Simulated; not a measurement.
Cell and atoms of molten In₁₈Ga₁₈Zn₁₈O₇₂H₄: The frame is taken from the liquid, at a set temperature of 2300 K (mean kinetic temperature of the stretch 2462 K), run with the CHGNet potential and a short-range wall. O atoms were pushed apart under 1.9 Å during the dynamics, to hinder bonds among them. The volume is set by the preparation, not predicted. It is a model cell: composition and starting density were chosen by hand, and all elements were melted together. Formal charges leave 4 electrons over. The stretch lasted under a few ps.

```
CELL_PARAMETERS angstrom
     11.88079     0.00000     0.00000
      0.00000    11.88079     0.00000
      0.00000     0.00000    11.88079
ATOMIC_POSITIONS crystal
  In 0.03400 0.53944 0.55187
  In 0.80829 0.62075 0.46621
  In 0.55835 0.06712 0.88520
  In 0.30115 0.71844 0.01967
  In 0.30517 0.69940 0.68558
  In 0.63790 0.69146 0.23027
  In 0.66570 0.32424 0.05545
  In 0.41165 0.39917 0.95737
  In 0.01814 0.21066 0.78041
  In 0.68407 0.83236 0.70438
  In 0.78715 0.14076 0.38900
  In 0.41291 0.00986 0.61772
  In 0.51198 0.74254 0.48732
  In 0.13940 0.32361 0.02580
  In 0.84822 0.32612 0.62935
  In 0.98505 0.82628 0.26077
  In 0.58898 0.67299 0.94522
  In 0.27254 0.08521 0.39751
  Ga 0.88245 0.51685 0.18524
  Ga 0.05129 0.99501 0.48864
  Ga 0.43932 0.91220 0.11455
  Ga 0.30275 0.32939 0.22862
  Ga 0.38507 0.43100 0.64465
  Ga 0.19878 0.29060 0.59604
  Ga 0.57038 0.20189 0.66655
  Ga 0.79705 0.88499 0.46005
  Ga 0.78513 0.06951 0.69916
  Ga 0.35499 0.54795 0.18565
  Ga 0.20723 0.86951 0.15902
  Ga 0.85686 0.12685 0.07296
  Ga 0.87914 0.73094 0.98865
  Ga 0.00698 0.22725 0.50503
  Ga 0.66296 0.89922 0.03721
  Ga 0.55978 0.02867 0.39673
  Ga 0.78603 0.62010 0.73170
  Ga 0.87300 0.47264 0.89697
  Zn 0.99249 0.97256 0.92927
  Zn 0.08485 0.54001 0.04192
  Zn 0.53725 0.21626 0.26626
  Zn 0.95740 0.79524 0.71089
  Zn 0.61179 0.47040 0.66349
  Zn 0.19333 0.02998 0.98706
  Zn 0.16237 0.43049 0.79208
  Zn 0.68134 0.44106 0.38121
  Zn 0.09430 0.63017 0.24412
  Zn 0.76109 0.96312 0.20227
  Zn 0.33191 0.83367 0.34659
  Zn 0.16202 0.79157 0.55097
  Zn 0.31938 0.15908 0.84796
  Zn 0.31314 0.54460 0.46627
  Zn 0.14553 0.01193 0.68115
  Zn 0.08231 0.41462 0.32828
  Zn 0.35005 0.86830 0.82552
  Zn 0.05209 0.11180 0.21628
  O  0.67754 0.75952 0.51682
  O  0.27833 0.07963 0.55055
  O  0.76995 0.47884 0.77587
  O  0.55276 0.03617 0.06543
  O  0.25503 0.19344 0.99245
  O  0.09669 0.95771 0.23875
  O  0.11401 0.64260 0.91375
  O  0.78749 0.81473 0.31935
  O  0.11242 0.17793 0.62102
  O  0.21033 0.71898 0.18983
  O  0.64632 0.67987 0.77199
  O  0.96453 0.70395 0.11434
  O  0.42467 0.63824 0.11362
  O  0.49160 0.53494 0.60955
  O  0.84049 0.18902 0.75010
  O  0.28626 0.99564 0.77124
  O  0.67244 0.08669 0.28444
  O  0.88228 0.13409 0.23344
  O  0.54948 0.35212 0.36739
  O  0.95535 0.56603 0.31187
  O  0.56981 0.45577 0.00706
  O  0.50870 0.34881 0.70324
  O  0.73608 0.48572 0.55493
  O  0.81936 0.31019 0.36560
  O  0.12738 0.60300 0.43164
  O  0.82676 0.96662 0.03641
  O  0.63930 0.86843 0.89544
  O  0.99538 0.44486 0.70451
  O  0.67301 0.29125 0.21297
  O  0.19268 0.88615 0.40180
  O  0.80258 0.22494 0.95969
  O  0.22499 0.51750 0.62808
  O  0.48885 0.23114 0.92519
  O  0.02130 0.40257 0.90928
  O  0.13101 0.89335 0.01900
  O  0.93419 0.88036 0.43543
  O  0.07488 0.06849 0.82212
  O  0.47757 0.11057 0.73236
  O  0.68543 0.02693 0.48800
  O  0.91067 0.84125 0.87022
  O  0.02983 0.91587 0.62754
  O  0.37313 0.88260 0.98871
  O  0.47913 0.89331 0.36170
  O  0.14903 0.26450 0.21271
  O  0.83047 0.91910 0.61364
  O  0.52270 0.61152 0.35092
  O  0.70258 0.21376 0.60765
  O  0.25974 0.52001 0.03936
  O  0.29086 0.48427 0.31328
  O  0.73755 0.56028 0.31117
  O  0.81976 0.47674 0.03495
  O  0.90197 0.08697 0.53167
  O  0.32390 0.95217 0.21484
  O  0.73611 0.72860 0.04330
  O  0.33649 0.48472 0.83848
  O  0.24490 0.30115 0.78236
  O  0.05138 0.44648 0.15259
  O  0.37778 0.39100 0.14036
  O  0.64897 0.99084 0.75214
  O  0.10480 0.12387 0.38535
  O  0.31939 0.35996 0.53075
  O  0.34337 0.68999 0.51211
  O  0.88877 0.64453 0.62789
  O  0.44792 0.81236 0.62411
  O  0.36241 0.20967 0.31082
  O  0.87848 0.61847 0.84995
  O  0.39755 0.73530 0.84999
  O  0.08657 0.35083 0.48786
  O  0.56594 0.81199 0.14575
  O  0.09171 0.70706 0.66444
  O  0.48986 0.12541 0.50819
  O  0.02739 0.09559 0.05265
  H  0.31901 0.56625 0.89142
  H  0.76617 0.30315 0.29906
  H  0.47690 0.37597 0.37403
  H  0.11741 0.72391 0.89294
```

Level of theory: PBE, scalar-relativistic without spin-orbit coupling (plane waves to 420 eV, PAW). Sampling: the zone centre alone; Fermi-Dirac width 0.1 eV; no spin polarisation.

Task: What static pressure (without the ions' kinetic part) does the frame have on this sampling and cutoff?

Result: 5.70 GPa

Task: Give the DFT forces beside those of the CHGNet potential, and the mean absolute difference of the components.

Result: 
| atom | Fx | Fy | Fz | Fx CHGNet | Fy CHGNet | Fz CHGNet |
|---|---|---|---|---|---|---|
| In1 | 1.34 | -0.28 | 3.58 | 0.82 | 0.08 | 3.70 |
| In2 | -0.88 | 0.88 | -0.21 | -0.51 | 1.04 | 0.02 |
| In3 | 0.03 | 0.42 | 1.53 | 0.03 | 0.55 | 1.41 |
| In4 | -0.87 | -2.01 | -1.95 | -1.26 | -1.90 | -1.76 |
| In5 | 0.34 | -2.55 | 0.03 | 0.11 | -2.19 | -0.22 |
| In6 | 0.31 | -1.91 | 2.39 | 0.01 | -1.54 | 2.16 |
| In7 | 1.20 | 0.16 | -3.04 | 1.06 | -0.18 | -2.84 |
| In8 | 1.89 | -2.15 | 1.55 | 1.47 | -2.14 | 1.48 |
| In9 | -1.42 | 3.36 | 0.16 | -1.31 | 2.79 | 0.52 |
| In10 | -0.23 | 0.73 | -0.79 | 0.22 | 0.58 | -0.65 |
| In11 | 1.96 | 0.69 | 2.67 | 1.63 | 0.03 | 2.24 |
| In12 | 0.65 | -3.15 | -0.53 | 0.47 | -3.11 | -0.59 |
| In13 | -0.11 | -2.31 | -2.40 | -0.10 | -2.18 | -2.55 |
| In14 | -0.47 | -1.67 | 1.50 | -0.33 | -1.01 | 1.58 |
| In15 | -1.62 | 2.28 | -0.02 | -1.43 | 2.09 | 0.77 |
| In16 | -1.87 | 0.52 | 0.99 | -1.56 | 0.53 | 0.94 |
| In17 | 0.09 | -0.24 | -0.50 | 0.31 | -0.14 | -0.44 |
| In18 | 1.11 | 0.61 | -6.01 | 1.16 | 0.36 | -5.70 |
| Ga19 | -0.63 | -0.17 | -1.53 | -0.28 | -0.33 | -1.29 |
| Ga20 | -2.58 | -0.99 | -1.52 | -2.55 | -1.26 | -1.39 |
| Ga21 | 3.19 | 2.27 | 2.26 | 2.61 | 1.86 | 2.08 |
| Ga22 | -6.31 | -5.91 | 7.35 | -5.75 | -5.27 | 6.67 |
| Ga23 | 0.49 | 0.50 | 1.74 | 0.20 | 0.34 | 1.57 |
| Ga24 | 3.95 | 3.17 | 0.04 | 3.81 | 2.73 | 0.53 |
| Ga25 | -1.28 | 3.34 | -2.14 | -1.22 | 3.17 | -1.91 |
| Ga26 | -6.46 | 1.36 | 2.41 | -5.53 | 1.17 | 2.21 |
| Ga27 | -2.14 | -3.86 | -3.90 | -1.87 | -3.78 | -3.63 |
| Ga28 | -3.02 | -5.07 | 3.41 | -2.74 | -4.50 | 2.43 |
| Ga29 | -3.40 | 2.62 | 0.06 | -3.18 | 2.17 | -0.18 |
| Ga30 | 1.20 | 0.82 | -0.82 | 1.19 | 0.59 | -0.70 |
| Ga31 | 0.71 | 0.08 | -3.19 | 0.77 | 0.01 | -3.13 |
| Ga32 | -2.35 | -3.13 | -0.65 | -1.89 | -4.03 | -1.04 |
| Ga33 | 0.80 | -0.17 | 0.28 | 1.07 | 0.05 | 0.77 |
| Ga34 | 0.11 | -0.33 | 1.02 | 0.05 | -0.19 | 0.89 |
| Ga35 | -1.21 | -0.82 | 0.43 | -0.83 | -0.76 | 0.64 |
| Ga36 | 0.83 | -0.82 | -1.90 | 1.04 | -0.59 | -1.98 |
| Zn37 | -0.74 | -0.77 | 0.50 | -0.62 | -0.59 | 0.67 |
| Zn38 | 1.16 | 3.07 | -3.04 | 1.27 | 3.16 | -3.16 |
| Zn39 | -0.22 | 0.89 | 0.47 | -0.11 | 0.53 | 0.29 |
| Zn40 | 0.00 | -0.21 | 0.56 | 0.04 | -0.08 | 0.49 |
| Zn41 | 2.69 | -1.10 | 1.07 | 2.38 | -1.27 | 1.06 |
| Zn42 | 0.06 | 2.75 | -0.07 | -0.15 | 2.66 | 0.04 |
| Zn43 | -1.41 | 2.56 | -0.79 | -1.60 | 2.40 | -0.58 |
| Zn44 | -2.07 | -2.46 | 1.45 | -1.79 | -2.46 | 1.59 |
| Zn45 | -0.24 | -1.07 | 1.88 | -0.52 | -0.63 | 1.98 |
| Zn46 | 0.52 | 0.45 | 1.51 | 0.43 | 0.34 | 0.96 |
| Zn47 | 0.00 | -0.22 | 0.86 | 0.05 | -0.02 | 0.69 |
| Zn48 | -0.77 | 0.26 | -2.14 | -0.80 | 0.15 | -2.04 |
| Zn49 | 0.73 | 1.00 | -0.70 | 0.92 | 1.04 | -0.69 |
| Zn50 | -1.28 | -0.90 | -0.71 | -1.37 | -0.97 | -0.66 |
| Zn51 | 1.00 | 0.06 | 0.93 | 0.79 | 0.03 | 0.71 |
| Zn52 | 0.64 | -0.19 | -0.61 | 0.47 | -0.14 | -0.69 |
| Zn53 | -0.55 | 3.20 | -0.45 | -0.65 | 3.79 | -0.11 |
| Zn54 | 0.08 | 0.89 | 0.21 | -0.09 | 0.80 | 0.04 |
| O55 | 2.59 | 0.22 | 0.65 | 2.60 | 0.32 | 0.71 |
| O56 | -1.70 | -0.57 | 4.71 | -2.27 | -0.47 | 4.93 |
| O57 | -1.82 | -4.82 | -0.36 | -2.26 | -4.62 | -0.87 |
| O58 | 0.19 | -1.95 | -0.16 | 0.07 | -2.11 | 0.06 |
| O59 | -0.51 | -1.08 | 0.25 | -0.61 | -1.39 | 0.24 |
| O60 | -0.44 | -1.50 | -0.80 | -0.30 | -1.47 | -0.74 |
| O61 | 1.33 | 0.93 | 0.11 | 1.33 | 0.99 | 0.14 |
| O62 | -1.36 | -0.11 | -3.30 | -1.42 | -0.39 | -3.12 |
| O63 | -2.66 | -1.69 | 1.09 | -2.75 | -1.34 | 0.70 |
| O64 | 1.02 | -0.02 | 0.03 | 0.87 | 0.20 | -0.12 |
| O65 | 0.21 | -0.63 | -0.47 | -0.23 | -0.59 | -0.23 |
| O66 | 0.25 | -0.47 | 1.11 | 0.26 | -0.57 | 1.15 |
| O67 | 4.39 | 5.21 | -3.40 | 4.23 | 4.74 | -2.41 |
| O68 | -2.82 | 3.11 | -1.40 | -2.62 | 3.11 | -1.19 |
| O69 | 3.50 | 2.33 | 2.56 | 3.34 | 2.63 | 1.72 |
| O70 | 0.23 | 0.66 | 0.06 | 0.42 | 1.00 | -0.22 |
| O71 | -3.67 | -2.11 | -2.14 | -3.70 | -2.23 | -1.78 |
| O72 | 0.31 | -1.24 | -1.01 | 0.33 | -1.15 | -1.51 |
| O73 | 2.72 | -1.53 | 0.13 | 2.81 | -1.61 | 0.17 |
| O74 | 0.02 | -0.23 | 0.42 | 0.04 | -0.42 | 0.08 |
| O75 | -0.35 | 1.57 | -0.77 | -0.10 | 1.64 | -0.90 |
| O76 | 0.50 | -1.85 | 0.36 | 0.53 | -1.72 | 0.33 |
| O77 | 0.33 | -0.89 | -1.08 | 0.32 | -0.99 | -1.12 |
| O78 | -0.14 | 1.06 | 0.81 | 0.23 | 1.37 | 1.32 |
| O79 | 0.61 | 0.61 | -1.61 | 0.78 | 0.45 | -1.80 |
| O80 | -1.69 | 0.23 | 2.01 | -1.51 | 0.57 | 1.83 |
| O81 | -1.85 | -1.27 | 0.28 | -1.78 | -1.12 | 0.00 |
| O82 | 0.50 | -1.02 | -1.18 | 0.45 | -1.54 | -1.95 |
| O83 | 0.14 | -0.35 | 0.44 | 0.24 | -0.10 | 0.38 |
| O84 | -0.46 | -0.30 | 2.82 | -0.53 | -0.59 | 2.96 |
| O85 | -0.92 | -0.37 | 2.33 | -0.79 | -0.14 | 2.51 |
| O86 | 0.89 | 0.53 | 1.74 | 1.10 | 0.62 | 1.90 |
| O87 | -0.01 | -0.15 | 0.29 | -0.07 | -0.26 | 0.21 |
| O88 | 1.12 | -0.88 | 0.42 | 0.98 | -0.60 | 0.77 |
| O89 | 1.05 | -1.52 | -0.23 | 1.06 | -1.57 | -0.16 |
| O90 | 7.81 | 0.22 | -2.32 | 7.12 | 0.29 | -2.32 |
| O91 | 0.97 | -2.55 | 1.40 | 0.97 | -2.34 | 1.28 |
| O92 | -1.71 | -0.05 | 2.70 | -1.37 | 0.02 | 2.69 |
| O93 | 1.34 | -2.41 | -0.44 | 1.16 | -2.48 | -0.49 |
| O94 | 0.55 | -0.03 | 0.01 | 0.47 | -0.37 | 0.01 |
| O95 | 2.93 | 1.44 | -0.94 | 3.39 | 1.64 | -1.05 |
| O96 | -1.49 | 0.26 | -0.23 | -1.14 | 0.26 | -0.19 |
| O97 | 1.10 | 0.31 | 1.04 | 1.17 | 0.16 | 1.09 |
| O98 | 0.74 | 1.11 | -0.32 | 0.73 | 1.39 | -0.29 |
| O99 | -2.06 | -0.81 | 3.72 | -2.76 | -1.16 | 3.71 |
| O100 | 0.11 | 1.80 | -0.42 | -0.02 | 1.68 | -0.40 |
| O101 | 1.20 | -0.03 | -0.56 | 1.50 | 0.11 | -0.64 |
| O102 | -1.18 | 0.53 | 0.16 | -1.21 | 0.37 | -0.12 |
| O103 | -0.49 | -0.56 | -0.52 | -0.39 | -0.65 | -0.65 |
| O104 | 1.78 | 1.82 | -2.56 | 2.17 | 1.88 | -2.51 |
| O105 | -0.50 | 0.12 | 4.25 | -0.40 | -0.02 | 4.19 |
| O106 | 2.04 | 2.17 | -1.73 | 2.29 | 3.33 | -1.20 |
| O107 | 0.95 | -0.07 | -0.54 | 1.05 | -0.06 | -0.81 |
| O108 | -1.12 | -0.24 | 1.08 | -1.04 | -0.31 | 1.06 |
| O109 | -1.44 | 4.56 | 0.27 | -1.47 | 5.17 | 0.41 |
| O110 | -0.17 | -2.32 | -1.71 | -0.13 | -2.19 | -2.01 |
| O111 | -1.54 | -0.34 | 2.01 | -1.97 | -0.72 | 2.20 |
| O112 | 6.36 | 3.15 | -6.41 | 5.66 | 2.73 | -5.44 |
| O113 | 1.94 | 3.21 | -1.49 | 1.76 | 2.87 | -1.67 |
| O114 | -2.31 | -0.34 | 1.93 | -2.40 | -0.14 | 2.03 |
| O115 | -0.51 | -2.02 | -1.33 | -0.32 | -1.76 | -1.23 |
| O116 | -1.49 | 0.60 | -1.56 | -1.39 | 0.77 | -1.17 |
| O117 | 0.84 | 1.64 | -2.63 | 0.41 | 1.49 | -2.88 |
| O118 | 0.09 | 4.03 | 2.97 | -0.33 | 3.27 | 2.92 |
| O119 | 1.14 | -0.52 | -0.67 | 1.35 | -0.22 | -0.87 |
| O120 | 2.28 | 3.24 | 4.02 | 1.97 | 3.41 | 3.92 |
| O121 | 0.25 | -4.82 | 0.17 | 0.65 | -5.33 | -0.19 |
| O122 | 0.81 | 2.24 | -1.61 | 0.53 | 2.21 | -1.25 |
| O123 | -1.05 | 3.03 | -1.73 | -1.08 | 2.86 | -1.53 |
| O124 | 1.45 | -0.07 | 0.00 | 1.68 | -0.13 | -0.12 |
| O125 | 0.40 | -0.65 | -1.02 | 0.77 | -0.42 | -0.88 |
| O126 | -1.26 | 0.98 | -0.95 | -1.27 | 0.87 | -0.77 |
| H127 | 0.53 | -3.60 | -2.41 | 0.46 | -3.79 | -2.50 |
| H128 | 0.24 | 0.14 | -0.97 | 0.03 | 0.20 | -1.12 |
| H129 | -3.02 | 1.47 | 0.97 | -3.41 | 1.76 | 0.98 |
| H130 | -0.94 | -1.01 | 0.46 | -0.59 | -1.02 | 0.61 |
(forces in eV/Å)
Mean absolute difference 0.213 eV/Å against an r.m.s. DFT component of 1.93 eV/Å.
